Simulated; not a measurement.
Bond-angle distributions (per cent of the angles at each element, bins of 10°) of a relaxed model of amorphous indium oxide (In$_{28}$O$_{42}$) at 6.20 g/cm³. Calculation: PBE, scalar-relativistic without spin-orbit coupling (plane waves to 420 eV, PAW).

It comes from a melt-quench run on a machine-learned potential (CHGNet), relaxed afterwards by DFT. O atoms were pushed apart under 1.9 Å during the dynamics, to hinder bonds among them. The hot cell started wider than the set density and was brought back towards it in steps. It is the lowest in DFT energy of 2 quenches. It is a model cell: composition and starting density were chosen by hand, and all elements were melted together. No dispersion term was used. Its density started from a set value of 6.20 and ended at 6.20 g/cm³. The quench (nominally 350 K/ps over its main leg) was far faster than any real one, so the model tends to hold more defects than a real film. Values belong to this one cell and scatter from quench to quench. The volume was held where the preparation left it and the shape relaxed, at a PBE pressure of -2.2 GPa (tension). Stress components on the final sampling reach 2.3 GPa.

Bonds are counted up to In-In 3.12 Å, In-O 2.70 Å, O-O 1.58 Å. Two cations that share two anions don't count as bonded, nor two that share one unless they lie closer than In-In 3.04 Å.

```csv
angle (°),at In,at O
50-60,0,0
60-70,1,0
70-80,18,1
80-90,20,8
90-100,18,28
100-110,11,17
110-120,10,15
120-130,4,16
130-140,2,11
140-150,3,2
150-160,6,2
160-170,5,0
170-180,2,0
```

They go with these counts of neighbours within the cut-offs, cation contacts included: In mean 5.3, most often 5; O mean 3.5, most often 4.
